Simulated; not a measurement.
Consider a (11-20) superlattice of 3 layers of GaAs and 5 of AlAs (both in the wurtzite type), in-plane lattice that of GaAs; the cell holds Ga6As16Al10 (GaAs and AlAs held in this type, which need not be the stable form).

Method: PBE (plane waves to 420 eV, PAW). No spin–orbit coupling; PBE gaps are too small against experiment. Its k-point mesh 5×5×2, Fermi–Dirac width 0.01 eV.

### Question
Predict its period and gap.

### Answer
period: 16.17 Å
in-plane lattice vector: 7.013 Å
strain of bulk AlAs held on this lattice, in plane and along the normal: +0.19 and +0.47 %, then -0.17 %
PBE gap of the superlattice over the mesh and listed points off it: 1.05 eV
